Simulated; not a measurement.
Terminations of the (111)A surface of zinc-blende ZnS (Zn plane on top), measured from the surface '2x2 with 2 H on 4 top atoms'. Atoms come from or go to: H: ½ H2(g), N: ½ N2(g), S: ⅛ S8(g), Zn: hcp Zn. ΔE is the energy of forming the row's surface from that one (negative: more stable at the reservoirs that the row uses; hcp Zn and S8 can't both be in equilibrium with ZnS, so rows that exchange Zn and rows that exchange S don't rank against each other by ΔE); the vacuum level's shift is aligned on the shared bottom. No zero-point or thermal terms. These are constructed structures in small cells; real faces may alloy, dewet or reconstruct in larger ones, and not all known structures of the face are among them. Slabs of about 13 Å with all that they carry, Fermi-Dirac smearing of 0.025 eV. Bottom of the slabs: H caps. Relaxed from the named starts with such symmetry as they have, on meshes of like density; energies extrapolated to zero smearing; no spin-orbit coupling, no U. Spin-polarised runs, if any, are marked in brackets, and their order is one that fits the cell; the others ran without spin. Where a second, spin-polarised start was run, the lower counts. A dash marks a value that is undefined for that row (no clear gap, or no work function of a gapped slab) or was not read reliably on its mesh.

Calculation: PBE (plane waves to 420 eV, PAW).

| surface | atoms added per 1x1 | ΔE per 1x1 (eV) | slab gap (eV) | shift of the vacuum level (eV) | work function (eV) |
|---|---|---|---|---|---|
| 2x2 with 2 NH2 on 4 top atoms (like top atoms buckled by 0.3 Å) | +0.5 H, +0.5 N | -0.41 | 1.20 | -0.30 | – |
| SH on every top atom (like top atoms buckled by 0.6 Å) | +0.5 H, +1 S | -0.54 | 0.24 | -0.92 | – |
| 2x2 with 1 H on 4 top atoms [spin, 0.8 μB a cell] | -0.25 H | 0.23 | – | -0.54 | 4.19 |
| 2x2 Zn vacancy | -0.5 H, -0.25 Zn | -0.10 | 2.22 | -1.43 | – |
| 2x2 S adatom at H3 | -0.5 H, +0.25 S | -0.24 | 1.75 | -0.56 | – |
| 2x2 Zn adatom at T4 (1 S–Zn bonds broke) | -0.5 H, +0.25 Zn | 0.35 | 0.73 | -1.21 | – |
| 2x2 S adatom started at T1 (slid to T4 on relaxing; 2 S–Zn bonds formed) | -0.5 H, +0.25 S | -0.19 | 1.51 | -0.52 | – |
| 2x2 S adatom at T4 (1 S–S bonds broke) | -0.5 H, +0.25 S | -0.19 | 1.50 | -0.53 | – |
